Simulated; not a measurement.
zinc blende GaAs, (001) cell, strained to GaAs +3.0% (held in plane at the lattice of GaAs strained by +3 %): strain +3.03 and +3.03 % in plane, -2.58 % along the normal after relaxing.

```
CELL_PARAMETERS angstrom
      4.18609     0.00000     0.00000
      0.00000     4.18609     0.00000
      0.00000     0.00000     5.59747
ATOMIC_POSITIONS crystal
  Ga 0.00000 0.00000 0.00000
  As 0.50000 0.00000 0.25000
  Ga 0.50000 0.50000 0.50000
  As 0.00000 0.50000 0.75000
```

Methods: PBE (plane waves to 420 eV, PAW); r2SCAN (plane waves to 500 eV, PAW); PBE with spin-orbit coupling (plane waves to 420 eV, PAW); HSE06 (plane waves to 420 eV, PAW); HSE06 with spin-orbit coupling (plane waves to 420 eV, PAW). Geometries and values that name no level are of the first. Values not marked SOC have no spin–orbit coupling; PBE gaps are too small against experiment. Its k-point mesh 8×8×6, Fermi–Dirac width 0.01 eV. HSE06 ran on meshes of its own (5×5×4, 4×4×3); its edges and gaps are taken over the mesh and over extra points off it, mostly where PBE has its edges.

All levels ran on one geometry.

```tsv
level	mesh	gap (eV)	valence edge over the mean potential (eV)	conduction edge (eV)
PBE	8×8×6	under 0.05	–	–
r2SCAN	8×8×6	0.16	1.30	1.45
HSE06	5×5×4	0.50	1.17	1.67
PBE+SOC	8×8×6	under 0.05	–	–
HSE06+SOC	4×4×3	0.45	1.23	1.68
```
